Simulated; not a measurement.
ZnS under load (space group P6_3mc), PBE with spin-orbit coupling, rigid bands. Condition of this run: uniaxial stress along c of 1 GPa (compression positive) (the target of the relaxation). Band gap 2.32 eV, N_c = 2.08e18 cm⁻³ and N_v = 4.06e19 cm⁻³ at 300 K, conductivity masses along z (a = (3.79, 0.00, 0.00) Å; b = (-1.89, 3.28, 0.00) Å; c = (0.00, 0.00, 6.16) Å) of 0.179 mₑ (electrons) and 1.39 mₑ (holes). Take k_BT = 0.02585 eV.

What thermal injection velocity √(2k_BT/πm) limits a ballistic channel along the direction named?

1.27e7 cm/s for electrons and 4.56e6 cm/s for holes, a ratio of √(m_h/m_e) = 2.79, for dilute carriers.

Find the intrinsic carrier density and the intrinsic Fermi level.

n_i = √(N_c N_v) exp(−E_g/2k_BT) = 9.19e18 × exp(−44.87) = 3.0e-1 cm⁻³. The level lies (k_BT/2) ln(N_v/N_c) = 38 meV from mid-gap (positive towards the conduction band). Each 0.1 eV added to the gap lowers n_i by a factor of 6.9.

Rigid bands with the computed gap; masses take one relaxation time for all states. Geometry: cell and atoms relaxed with PBEsol.
